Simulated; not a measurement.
```yaml
crystal:
  lattice:
    - [4.39486, 0.00000, 0.00000]
    - [-2.19743, 3.80606, 0.00000]
    - [0.00000, 0.00000, 31.62523]
  atoms:
    - { symbol: Hg, position: [0.00000, 0.00000, 0.00004] }
    - { symbol: S, position: [0.00000, 0.00000, 0.08193] }
    - { symbol: Hg, position: [0.33333, 0.66667, 0.10622] }
    - { symbol: S, position: [0.33333, 0.66667, 0.18847] }
    - { symbol: Hg, position: [0.66667, 0.33333, 0.21252] }
    - { symbol: S, position: [0.66667, 0.33333, 0.29489] }
    - { symbol: Hg, position: [0.00000, 0.00000, 0.31884] }
    - { symbol: S, position: [0.00000, 0.00000, 0.40130] }
    - { symbol: Hg, position: [0.33333, 0.66667, 0.42513] }
    - { symbol: Se, position: [0.33333, 0.66667, 0.51103] }
    - { symbol: Hg, position: [0.66667, 0.33333, 0.54022] }
    - { symbol: Se, position: [0.66667, 0.33333, 0.62578] }
    - { symbol: Hg, position: [0.00000, 0.00000, 0.65518] }
    - { symbol: Se, position: [0.00000, 0.00000, 0.74064] }
    - { symbol: Hg, position: [0.33333, 0.66667, 0.77013] }
    - { symbol: Se, position: [0.33333, 0.66667, 0.85553] }
    - { symbol: Hg, position: [0.66667, 0.33333, 0.88502] }
    - { symbol: Se, position: [0.66667, 0.33333, 0.97039] }
```

Computed with PBE (plane waves to 420 eV, PAW). No spin–orbit coupling; with elements this heavy it can move edges by tenths of an eV. Its k-point mesh 9×9×1, Fermi–Dirac width 0.01 eV.

Task: This cell holds two materials in layers. Name them, and give its gap.

Result: A (111) superlattice of 4 double layers of HgS and 5 of HgSe (both in the zinc blende type), in-plane lattice that of GaSb; the cell holds Hg9S4Se5 (HgS held in this type, which need not be the stable form).
* **strain of bulk HgS held on this lattice, in plane and along the normal**: +3.73 %, then -2.77 %
* **strain of bulk HgSe held on this lattice, in plane and along the normal**: -0.72 %, then +0.60 %
* **PBE gap of the superlattice over the mesh and listed points off it**: under 0.05 eV
